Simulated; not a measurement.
Band offset of CdS/CdSe (001) on CdS by the potential line-up, from a (001) superlattice of 6 double layers of CdS and 6 of CdSe (both in the zinc blende type), in-plane lattice that of CdS; the cell holds Cd12S6Se6 (CdS and CdSe held in this type, which need not be the stable form). Offsets are the edge of CdSe less that of CdS.

Levels used, each named beside its values: PBE (plane waves to 420 eV, PAW); r2SCAN (plane waves to 500 eV, PAW); HSE06 (plane waves to 420 eV, PAW). Geometries and values that name no level are of the first. No spin–orbit coupling; PBE gaps are too small against experiment. Its k-point mesh 6×6×1, Fermi–Dirac width 0.01 eV. HSE06 ran on meshes of its own (4×4×1, 5×5×4, 5×5×3); its edges and gaps are taken over the mesh and over extra points off it, mostly where PBE has its edges.

```
quantity (eV)                                          CdS   CdSe
---------------------------------------------------  -----  -----
valence edge over the bulk's mean potential (HSE06)  0.264  0.124
conduction edge over the same (HSE06)                2.308  1.457
```

In the superlattice the mean electrostatic potential energy in CdSe lies +0.687 eV against that in CdS (PBE).

Q: Work out the offsets and the type of alignment.

A: Valence: 0.124 − (0.264) + (+0.687) = +0.55 eV. Conduction: 1.457 − (2.308) + (+0.687) = -0.16 eV. The junction is type I (straddling).
